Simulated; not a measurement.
Start of a relaxation of MoSe2 on MoTe2 (MoTe2 trigonal-prismatic (1H); MoSe2 trigonal-prismatic (1H); layers strained to one cell):

```xyz
75
Lattice="12.1369 0.0000 0.0000 -6.0684 10.5108 0.0000 0.0000 0.0000 28.1600" Properties=species:S:1:pos:R:3 pbc="T T T"
Te    -1.0114     5.2554     9.0000
Te    -1.0114     8.7590     9.0000
Te    -4.0456    10.5108     9.0000
Te     2.0228     3.5036     9.0000
Te     2.0228     7.0072     9.0000
Te     5.0570     1.7518     9.0000
Te     5.0570     5.2554     9.0000
Te     5.0570     8.7590     9.0000
Te     2.0228    10.5108     9.0000
Te     8.0912     3.5036     9.0000
Te    -4.0456     7.0072     9.0000
Te    -1.0114     1.7518     9.0000
Mo    -2.0228     7.0072    10.8100
Mo    -2.0228    10.5108    10.8100
Mo     1.0114     1.7518    10.8100
Mo     1.0114     5.2554    10.8100
Mo     1.0114     8.7590    10.8100
Mo     4.0456     3.5036    10.8100
Mo     4.0456     7.0072    10.8100
Mo     4.0456    10.5108    10.8100
Mo     7.0798     1.7518    10.8100
Mo     7.0798     5.2554    10.8100
Mo    -5.0570     8.7590    10.8100
Mo    -2.0228     3.5036    10.8100
Te    -1.0114     5.2554    12.6200
Te    -1.0114     8.7590    12.6200
Te    -4.0456    10.5108    12.6200
Te     2.0228     3.5036    12.6200
Te     2.0228     7.0072    12.6200
Te     5.0570     1.7518    12.6200
Te     5.0570     5.2554    12.6200
Te     5.0570     8.7590    12.6200
Te     2.0228    10.5108    12.6200
Te     8.0912     3.5036    12.6200
Te    -4.0456     7.0072    12.6200
Te    -1.0114     1.7518    12.6200
Se     4.2012     9.9718    15.8200
Se     9.3361     2.6951    15.8200
Se     8.4024     5.9292    15.8200
Se    -4.6680     9.1633    15.8200
Se     0.4668     1.8866    15.8200
Se    -0.4668     5.1207    15.8200
Se    -1.4004     8.3548    15.8200
Se     3.7344     1.0780    15.8200
Se     2.8008     4.3121    15.8200
Se     1.8672     7.5462    15.8200
Se     7.0020     0.2695    15.8200
Se     6.0684     3.5036    15.8200
Se     5.1348     6.7377    15.8200
Mo     5.6016     8.6243    17.4900
Mo    10.7364     1.3475    17.4900
Mo    -2.3340     4.5816    17.4900
Mo    -3.2676     7.8157    17.4900
Mo     1.8672     0.5390    17.4900
Mo     0.9336     3.7731    17.4900
Mo     0.0000     7.0072    17.4900
Mo    -0.9336    10.2413    17.4900
Mo     4.2012     2.9646    17.4900
Mo     3.2676     6.1987    17.4900
Mo     2.3340     9.4328    17.4900
Mo     7.4688     2.1561    17.4900
Mo     6.5352     5.3902    17.4900
Se     4.2012     9.9718    19.1600
Se     9.3361     2.6951    19.1600
Se     8.4024     5.9292    19.1600
Se    -4.6680     9.1633    19.1600
Se     0.4668     1.8866    19.1600
Se    -0.4668     5.1207    19.1600
Se    -1.4004     8.3548    19.1600
Se     3.7344     1.0780    19.1600
Se     2.8008     4.3121    19.1600
Se     1.8672     7.5462    19.1600
Se     7.0020     0.2695    19.1600
Se     6.0684     3.5036    19.1600
Se     5.1348     6.7377    19.1600
```

Level of theory: PBE+D3(BJ) (plane waves to 420 eV, PAW). Scalar-relativistic, without spin–orbit coupling; the runs are not spin-polarised. Its k-point mesh 3×3×1, Fermi–Dirac width 0.01 eV. A dipole correction is on.

Held fixed: the whole cell; free forces relaxed under 0.02 eV/Å.

### Question
What does it relax into, and how much energy is released?

### Answer
The energy falls by 0.412 eV, and the end has space group P3, which the start had and the run cannot lower; the largest move of an atom within the cell is 0.153 Å (Se46).

```xyz
75
Lattice="12.1369 0.0000 0.0000 -6.0684 10.5108 0.0000 0.0000 0.0000 28.1600" Properties=species:S:1:pos:R:3 pbc="T T T"
Te    -1.0218     5.2526     8.8818
Te    -1.0086     8.7694     8.8818
Te    -4.0445    10.5164     8.8831
Te     2.0244     3.4956     8.8864
Te     2.0304     6.9996     8.8818
Te     5.0627     1.7585     8.8942
Te     5.0600     5.2472     8.8942
Te     5.0613     8.7553     8.8831
Te     2.0289    10.5163     8.8864
Te     8.0826     3.5052     8.8942
Te    -4.0534     7.0098     8.8864
Te    -1.0168     1.7500     8.8831
Mo    -2.0278     7.0176    10.6922
Mo    -2.0240    10.5230    10.7028
Mo     1.0013     1.7481    10.7011
Mo     1.0049     5.2459    10.6922
Mo     1.0229     8.7581    10.6922
Mo     4.0422     3.5007    10.7148
Mo     4.0567     7.0022    10.7028
Mo     4.0539    10.5039    10.7011
Mo     7.0841     1.7503    10.7148
Mo     7.0790     5.2599    10.7148
Mo    -5.0552     8.7696    10.7011
Mo    -2.0327     3.4965    10.7028
Te    -1.0270     5.2615    12.4973
Te    -0.9984     8.7695    12.4973
Te    -4.0464    10.5219    12.5256
Te     2.0017     3.4936    12.5179
Te     2.0253     6.9907    12.4973
Te     5.0622     1.7510    12.5310
Te     5.0538     5.2513    12.5310
Te     5.0670     8.7542    12.5256
Te     2.0420    10.4976    12.5179
Te     8.0893     3.5085    12.5310
Te    -4.0438     7.0305    12.5179
Te    -1.0206     1.7456    12.5256
Se     4.1920     9.9852    15.9347
Se     9.3524     2.6950    15.9340
Se     8.4126     5.9140    15.9448
Se    -4.6750     9.1486    15.9347
Se     0.4830     1.8879    15.9347
Se    -0.4443     5.1218    15.9710
Se    -1.4107     8.3347    15.9710
Se     3.7261     1.0639    15.9340
Se     2.8089     4.3285    15.9448
Se     1.8549     7.5652    15.9710
Se     6.9838     0.2683    15.9448
Se     6.0684     3.5036    15.9209
Se     5.1267     6.7519    15.9340
Mo     5.5938     8.6303    17.5829
Mo    10.7456     1.3513    17.5829
Mo    -2.3255     4.5742    17.5938
Mo    -3.2800     7.8033    17.5967
Mo     1.8659     0.5292    17.5829
Mo     0.9506     3.7686    17.5967
Mo     0.0000     7.0072    17.6175
Mo    -0.9442    10.2377    17.5938
Mo     4.2046     2.9618    17.5738
Mo     3.2698     6.2097    17.5938
Mo     2.3294     9.4497    17.5967
Mo     7.4696     2.1604    17.5738
Mo     6.5311     5.3887    17.5738
Se     4.2034     9.9823    19.2330
Se     9.3360     2.6884    19.2286
Se     8.3936     5.9140    19.2337
Se    -4.6782     9.1599    19.2330
Se     0.4748     1.8794    19.2330
Se    -0.4593     5.1080    19.2492
Se    -1.4151     8.3546    19.2492
Se     3.7286     1.0814    19.2286
Se     2.8184     4.3120    19.2337
Se     1.8745     7.5591    19.2492
Se     6.9934     0.2847    19.2337
Se     6.0684     3.5036    19.2185
Se     5.1406     6.7411    19.2286
```
